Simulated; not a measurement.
# Mo under a change: biaxial strain +1.50 %, plane normal [001], relaxed out of plane

Start from Mo in the bcc (W type) structure (space group Im-3m, No. 229; a = 3.161 Å; relaxed with 0.1 eV smearing). Axes: x, y, z lie along the cube axes.

One thing is altered: biaxial strain +1.50 %, plane normal [001], relaxed out of plane (Cartesian); in-plane vectors clamped, the third vector and the atoms free.

Computed with PBE, spin-orbit coupling left out. Γ-centred 29×29×29 mesh, Fermi–Dirac width 0.1 eV.

- Volume per atom: 16.11 Å³ (base 15.79 Å³)
- Space group: I4/mmm (No. 139) (base Im-3m (No. 229))
- Energy relative to the base (free energy F): +11 meV/atom
- Pressure (mean of the normal stresses, compression positive): -4.8 GPa (base 0.0 GPa)
- Band gap: zero (base zero)
- Out-of-plane strain: -1.01 %
- Ratio −ε⊥/ε∥: 0.67
- Mean in-plane stress (compression positive): -7.2 GPa

Final structure (turned so that z lies along the plane normal):

```yaml
crystal:
  lattice:
    - [3.20856, 0.00000, 0.00000]
    - [0.00000, 3.20856, 0.00000]
    - [1.60428, -1.60428, 1.56464]
  atoms:
    - { symbol: Mo, position: [0.00000, 0.00000, 0.00000] }
```

Cost of the whole job for the changed cell (relaxation, final SCF and bands): very roughly 90 core-seconds.

No phonon test of stability was made. The final runs are not spin-polarised.
